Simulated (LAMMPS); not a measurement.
Film growth with the substrate temperature varied; first case: 320 Cu atoms arriving one at a time, 3 ps apart with 0.2 eV each, on 1067 Å² of the (001) face of Cu (fcc) held at 270 K.

Level of theory: classical MD, pair style eam/alloy, file CuNi.eam.alloy; code LAMMPS.

```
T (K)  roughness  height  below the old surface
-----  ---------  ------  ---------------------
270       0.99 Å   4.2 Å               0 of 320
480        1.1 Å   3.9 Å               1 of 320
680       0.94 Å   3.6 Å              16 of 320
```

Caution: growth rates of MD are many orders above those of real deposition.
